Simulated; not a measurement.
Take CaSe in the rock salt structure (space group Fm-3m, No. 225; a = 5.958 Å) as the base. Axes: x, y, z lie along the cube axes.

Structures relaxed with the program, PBE, PAW, cutoff 420 eV, no SOC.

Base:

Simulated powder pattern, Cu Kα1, λ = 1.54056 Å (kinematic, ideal powder, no thermal factors, no anomalous dispersion; the 14 strongest lines at most, above 2 %, up to 2θ = 90°):

```
2θ (°)  I/Imax (%)    hkl
------  ----------  -----
25.88           18  (111)
29.97          100  (200)
42.90           72  (220)
50.78          9.1  (311)
53.21           25  (222)
62.28           11  (400)
68.60          4.1  (331)
70.65           31  (420)
78.60           23  (422)
84.41          3.3  (511)
```

After one change:

Simulated powder pattern, Cu Kα1, λ = 1.54056 Å (kinematic, ideal powder, no thermal factors, no anomalous dispersion; the 14 strongest lines at most, above 2 %, up to 2θ = 90°):

```json
[
 {"2θ (°)": "25.49", "I/Imax (%)": "4.7"},
 {"2θ (°)": "26.34", "I/Imax (%)": "13"},
 {"2θ (°)": "30.26", "I/Imax (%)": "100"},
 {"2θ (°)": "42.78", "I/Imax (%)": "37"},
 {"2θ (°)": "43.86", "I/Imax (%)": "35"},
 {"2θ (°)": "51.41", "I/Imax (%)": "4.5"},
 {"2θ (°)": "52.37", "I/Imax (%)": "6.7"},
 {"2θ (°)": "54.21", "I/Imax (%)": "18"},
 {"2θ (°)": "62.94", "I/Imax (%)": "11"},
 {"2θ (°)": "70.63", "I/Imax (%)": "16"},
 {"2θ (°)": "72.19", "I/Imax (%)": "15"},
 {"2θ (°)": "77.61", "I/Imax (%)": "6.0"},
 {"2θ (°)": "79.86", "I/Imax (%)": "11"},
 {"2θ (°)": "80.61", "I/Imax (%)": "5.4"}
]
```

Question: Which change produced these results?
A. biaxial strain −2.08 %, plane normal [111], relaxed out of plane
B. biaxial strain −2.50 %, plane normal [111], relaxed out of plane
C. biaxial strain −0.42 %, plane normal [111], relaxed out of plane
D. biaxial strain +0.42 %, plane normal [111], relaxed out of plane

Answer: A, biaxial strain −2.08 %, plane normal [111], relaxed out of plane. Its volume per atom is 25.72 Å³ against 26.44 Å³, and its space group is R-3m (No. 166).

Whether these cells are dynamically stable was not tested.
